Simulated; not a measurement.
Li on monolayer 1H WS2, one in a 3x3 cell, started at the site 'over W at depth 1.6 Å'

Host crystal: monolayer 1H WS2, with a band gap (PBE, scalar-relativistic without spin-orbit coupling).

All values below come from PBE (plane waves to 420 eV, PAW).

Model: 28-atom slab, 2x2x1 mesh, Fermi-Dirac 0.01 eV, dipole correction, 1 atoms held, the rest relaxed; held to the part of the start's symmetry that mesh and held atoms allow; spin-polarised, no spin-orbit, no U, no dispersion correction. The starting moment vanished. At the end it is bonded to 3 S + W. In PBE it is, or lies within 0.03 eV of, the lowest of the starts that converged.

```
Quantity                                                                                                               Result
--------------------------------------------------------------------------------------  -------------------------------------
adsorption energy against an atom of bcc Li                                                                           0.23 eV
change of the step from the bottom to the top vacuum level, against the clean slab                                   -1.34 eV
energy released by relaxation                                                                                        0.056 eV
height of the binding atom over the mean of the host atoms within 0.3 Å of the top one                                1.411 Å
magnetic moment of the cell                                                                                           0.00 μB
nearest host atoms of the binding atom                                                  S at 2.35 Å, S at 2.35 Å, S at 2.35 Å
largest move of a host atom                                                                                            0.05 Å
cost                                                                                                  roughly 20 core-minutes
```

A negative adsorption energy means that the adsorbate is more stable on the surface than in its reference.
